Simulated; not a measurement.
Band offset of MgTe/CdSe (110) on GaSb by the potential line-up, from a (110) superlattice of 7 layers of MgTe and 7 of CdSe (both in the zinc blende type), in-plane lattice that of GaSb; the cell holds Mg7Te7Cd7Se7 (MgTe and CdSe held in this type, which need not be the stable form); the substrate's cell, relaxed on its own mesh, departs from cubic by 0.3 %. Offsets are the edge of CdSe less that of MgTe.

Methods: PBE (plane waves to 420 eV, PAW); HSE06 (plane waves to 420 eV, PAW). Geometries and values that name no level are of the first. No spin–orbit coupling; with elements this heavy it can move edges by tenths of an eV. Its k-point mesh 6×4×1, Fermi–Dirac width 0.01 eV. HSE06 ran on meshes of its own (5×3×4, 5×3×5); its edges and gaps are taken over the mesh and over extra points off it, mostly where PBE has its edges.

```tsv
quantity (eV)	MgTe	CdSe
valence edge over the bulk's mean potential (HSE06)	-0.447	-0.232
conduction edge over the same (HSE06)	2.471	1.159
```

In the superlattice the mean electrostatic potential energy in CdSe lies -0.480 eV against that in MgTe (PBE).

Problem. Work out the offsets and the type of alignment.

Solution. Valence: -0.232 − (-0.447) + (-0.480) = -0.27 eV. Conduction: 1.159 − (2.471) + (-0.480) = -1.79 eV. The junction is type II (staggered).
